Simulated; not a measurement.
Base system: Pt in the fcc (Cu type) structure (space group Fm-3m, No. 225; a = 3.942 Å; relaxed with 0.1 eV smearing).

Method: DFT with r2SCAN, PAW potentials and a 500 eV plane-wave cutoff, scalar-relativistic without spin-orbit coupling.

For the base:

```
Quantity   Result
--------  -------
Pressure  0.0 GPa
```

Perturbation: the cell is scaled by 1.0150 in all directions; the atoms relax in the strained cell.

**Question.** Predict the new energy relative to the base.

**Answer.** The energy goes up by 24 meV/atom.

**Question.** What does the calculation give for the pressure after the change?

**Answer.** The pressure goes from zero to -10.7 GPa.

Whether these cells are dynamically stable was not tested. All final runs are without spin polarisation. Pt lies near a magnetic instability that expansion can trigger; it was not tested.
